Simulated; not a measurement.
Consider BaF2 in the fluorite structure (space group Fm-3m, No. 225; a = 6.137 Å). Axes: x, y, z lie along the cube axes.

Calculations: PBEsol, no spin-orbit coupling.

Before the change:

Shortest interatomic distance: 2.658 Å
Pressure: 0.00 GPa
Band gap: 6.83 eV
Electron mass: 0.48 mₑ (at Γ)

Modification: tensor shear ε_xz = −2.89 % (engineering shear γ = -0.0578); the atoms relax in the strained cell.

Question: What does the calculation give for the shortest interatomic distance after the change?

Answer: The shortest interatomic distance drops by 0.030 Å, from 2.658 Å to 2.628 Å.

Question: What does the calculation give for the energy relative to the base after the change?

Answer: The energy goes up by 5.2 meV/atom.

Question: Estimate the effect on the pressure.

Answer: The pressure (mean of the normal stresses, compression positive) goes from zero to 0.08 GPa.

Question: How does this affect the band gap?

Answer: The band gap decreases by 0.023 eV to 6.80 eV.

Question: Estimate the effect on the electron mass.

Answer: The electron mass remains 0.48 mₑ (at Γ).

Masses are band curvatures over ±0.01 Å⁻¹ around the edge. No phonon test of stability was made.
